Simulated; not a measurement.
System: LaN (model structure, started from the zincblende type, F-43m, No. 216, 2 atoms in the cell). Method: PBE0 form with 10 % exact exchange (PAW).

Settings: plane-wave cutoff 460 eV, 8×8×8 k mesh, Fermi–Dirac smearing 0.01 eV, scalar-relativistic PAW data made under PBE.

Cell (relaxed with PBEsol):

```
CELL_PARAMETERS angstrom
      0.00000     2.77323     2.77323
      2.77323     0.00000     2.77323
      2.77323     2.77323     0.00000
ATOMIC_POSITIONS crystal
  N  0.75000 0.75000 0.75000
  La 0.00000 0.00000 0.00000
```

Question: Give the computed band gap, smallest direct gap on the k points sampled and Γ–Γ gap.

Answer: 
band gap: 1.86 eV (on the SCF k mesh)
smallest direct gap on the k points sampled: 2.96 eV
Γ–Γ gap: 4.04 eV

Note: the relaxation could raise the start's symmetry but not lower it, so the cell can be a saddle point; cell and atoms aren't relaxed at this level (pressure 3.0 GPa).

Spin–orbit coupling is not included.

The computed numbers hold no vibrational or temperature effects.

Cost on a shared machine: around 2.3 core-minutes (rough).

A model structure was made by putting elements into a prototype or built by hand; it is no filed structure, need not be a known phase, and can be a saddle point held by its symmetry.
